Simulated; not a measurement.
Step 2 of the relaxation of Ru vacancy + Zr on the Ru site in hcp Ru, charge 0: positions (Å) and forces (eV/Å). These are PBE, PAW (plane waves to 420 eV) values and carry that method's errors. 4×4×4 shifted k-points, no spin polarisation. The relaxation began from host sites. No random moves were made, so the site's symmetry is held.

```
47
Lattice="8.1642 0.0000 0.0000 0.0000 9.4272 0.0000 0.0000 0.0000 8.5861" Properties=species:S:1:pos:R:3:forces:R:3 pbc="T T T"
Zr     0.0000     3.0350     3.0874    0.0000    0.0232   -0.3157
Ru     1.3811     0.7063     3.2455   -0.0868    0.4031    0.0962
Ru     1.4081     3.9680     0.9783   -0.1945    0.0538    0.4416
Ru     0.0000     1.5164     5.4477    0.0000    0.3463   -0.4182
Ru     0.0000     3.1108     7.5012    0.0000    0.1626    0.0410
Ru     1.3351     0.8087     7.5529    0.1565   -0.1119    0.0350
Ru     1.3705     3.9328     5.4005   -0.1011   -0.0320   -0.2250
Ru     0.0000     6.2810     1.0654    0.0000   -0.1709    0.0297
Ru     0.0000     7.8746     3.2315    0.0000   -0.1546    0.0139
Ru     1.3795     5.5566     3.2149   -0.1807   -0.4688    0.1380
Ru     1.3522     8.6491     1.0732    0.0809    0.0570   -0.0350
Ru     0.0000     6.2792     5.3657    0.0000   -0.0367   -0.0131
Ru     0.0000     7.8942     7.5179    0.0000   -0.3634   -0.0282
Ru     1.3492     5.5295     7.4953    0.0877    0.1202   -0.0757
Ru     1.3692     8.6371     5.3944    0.0069    0.0868    0.0090
Ru     2.7442     1.5703     1.0831   -0.1370    0.0522   -0.0520
Ru     2.7959     3.1299     3.2127   -0.6004    0.1825    0.1809
Ru     4.0821     0.7485     3.2324    0.0000    0.4326   -0.0368
Ru     4.0821     3.9502     1.0550    0.0000   -0.2541    0.0257
Ru     2.7044     1.5648     5.3648    0.0433    0.0377    0.0496
Ru     2.7180     3.1167     7.5148    0.1990    0.1037   -0.1539
Ru     4.0821     0.7823     7.5111    0.0000    0.0927   -0.0297
Ru     4.0821     3.9212     5.3822    0.0000   -0.0655    0.0234
Ru     2.7016     6.3101     1.0623   -0.0594   -0.0556    0.0306
Ru     2.7223     7.8499     3.2197   -0.0399   -0.1319   -0.0325
Ru     4.0821     5.5206     3.2236    0.0000   -0.3214   -0.0171
Ru     4.0821     8.6455     1.0720    0.0000    0.0661   -0.0146
Ru     2.7290     6.2937     5.3753   -0.0867   -0.1272   -0.0270
Ru     2.7270     7.8635     7.5203    0.0204   -0.0884   -0.0452
Ru     4.0821     5.5027     7.5079    0.0000    0.1418   -0.0460
Ru     4.0821     8.6467     5.3761    0.0000   -0.0627    0.1147
Ru     5.4200     1.5703     1.0831    0.1370    0.0522   -0.0520
Ru     5.3683     3.1299     3.2127    0.6004    0.1825    0.1809
Ru     6.7831     0.7063     3.2455    0.0868    0.4031    0.0962
Ru     6.7561     3.9680     0.9783    0.1945    0.0538    0.4416
Ru     5.4598     1.5648     5.3648   -0.0433    0.0377    0.0496
Ru     5.4462     3.1167     7.5148   -0.1990    0.1037   -0.1539
Ru     6.8292     0.8087     7.5529   -0.1565   -0.1119    0.0350
Ru     6.7937     3.9328     5.4005    0.1011   -0.0320   -0.2250
Ru     5.4626     6.3101     1.0623    0.0594   -0.0556    0.0306
Ru     5.4419     7.8499     3.2197    0.0399   -0.1319   -0.0325
Ru     6.7847     5.5566     3.2149    0.1807   -0.4688    0.1380
Ru     6.8120     8.6491     1.0732   -0.0809    0.0570   -0.0350
Ru     5.4352     6.2937     5.3753    0.0867   -0.1272   -0.0270
Ru     5.4372     7.8635     7.5203   -0.0204   -0.0884   -0.0452
Ru     6.8150     5.5295     7.4953   -0.0877    0.1202   -0.0757
Ru     6.7950     8.6371     5.3944   -0.0069    0.0868    0.0090
```

The cell's energy here lies 0.12 eV above the relaxed end, reached after 6 steps.
